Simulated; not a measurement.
The reference is InP in the zinc blende structure (space group F-43m, No. 216; a = 5.960 Å). Axes: x, y, z lie along the cube axes.

All numbers come from PBE (plane waves to 420 eV, PAW, no spin-orbit coupling).

Base values:

| Property | Value |
|---|---|
| Valence-band top at Γ | 0.00, 0.00, 0.00 eV |
| Band gap | 0.44 eV |
| Gap character | direct at Γ |

One thing is altered: the cell is compressed by 2.50 % along z with no lateral relaxation, atoms relaxed at fixed cell.

Q: What happens to the valence-band top at Γ?

A: The valence-band top at Γ (three highest levels, from the VBM) goes from 0.00, 0.00, 0.00 eV to 0.00, -0.11, -0.11 eV.

Q: How does this affect the energy relative to the base?

A: The energy goes up by 4.6 meV/atom.

Q: Estimate the effect on the band gap.

A: The band gap increases by 0.06 eV, from 0.44 eV to 0.50 eV.

Q: What does the calculation give for the gap character after the change?

A: The gap character stays direct at Γ.

The cells carry an imposed strain or load. Whether these cells are dynamically stable was not tested. Labels are those of the standard path for the cell's own space group.

The program is an electronic-structure code.
